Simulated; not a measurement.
Consider the following.

```
GeSe
1.0
    3.72773     0.00000     0.00000
    0.00000    10.25570     0.00000
    0.00000     0.00000     4.27649
Ge Se
4 4
Direct
  0.75000   0.39048   0.60919
  0.25000   0.10952   0.10919
  0.25000   0.60952   0.39081
  0.75000   0.89048   0.89081
  0.75000   0.64417   0.99416
  0.25000   0.85583   0.49416
  0.25000   0.35583   0.00584
  0.75000   0.14417   0.50584
```

No spin polarisation.

A single point on GeSe with a change (biaxial strain −2.51 %, plane normal [001], relaxed out of plane), its geometry relaxed with PBEsol-D3(BJ).

The values are results of Kohn–Sham DFT with the r2SCAN functional, run with PAW and 500 eV plane waves, no SOC, not measurements. Settings: 9×3×8 k-points, 0.05 eV Fermi–Dirac smearing.

Question: What is the computed gap character?

Answer: Indirect, Γ–Z (67 % along) → Γ.

Question: Predict the band gap.

Answer: 0.58 eV.

Single points use the geometry relaxed with PBEsol-D3(BJ). Stability against distortions was not tested. The cell was made from GeSe in the GeS type structure (space group Pnma, No. 62; layered, stacked along the Cartesian x axis) by this change: biaxial strain −2.51 %, plane normal [001], relaxed out of plane.
